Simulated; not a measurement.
The parent structure is BeTe in the zinc blende structure (space group F-43m, No. 216; a = 5.604 Å).

The other end (x = 1) is MgTe in the zinc blende structure (space group F-43m, No. 216): 33.36 Å³/atom, gap 2.35 eV.

Calculations: unnamed code, PBEsol, PAW, cutoff 420 eV, no SOC.

One thing is altered: a fraction x = 0.75 of the Be sites is given to Mg, ordered in a cell of 8 atoms (starting symmetry R3m) and fully relaxed.

Starting cell:

```yaml
crystal:
  lattice:
    - [-3.12517, 0.00000, -3.12517]
    - [-3.12517, 3.12517, 0.00000]
    - [6.25035, 9.37552, -9.37552]
  atoms:
    - { symbol: Te, position: [0.93750, 0.93750, 0.18750] }
    - { symbol: Te, position: [0.18750, 0.18750, 0.43750] }
    - { symbol: Te, position: [0.43750, 0.43750, 0.68750] }
    - { symbol: Te, position: [0.68750, 0.68750, 0.93750] }
    - { symbol: Mg, position: [0.00000, 0.00000, 0.00000] }
    - { symbol: Mg, position: [0.25000, 0.25000, 0.25000] }
    - { symbol: Be, position: [0.50000, 0.50000, 0.50000] }
    - { symbol: Mg, position: [0.75000, 0.75000, 0.75000] }
```

Problem. How does this affect the mean first-shell distances?

Solution. The mean first-shell distances amounts to Be–Te 2.569 Å (end compound 2.427 Å), Mg–Te 2.752 Å (end compound 2.788 Å).

Problem. Predict the new mixing energy.

Solution. The mixing energy amounts to +64 meV/atom.

These are small ordered cells, not random alloys; other orderings at the same x differ. Spin-orbit coupling, missing from the scalar runs, can matter with Te. No phonon test of stability was made.
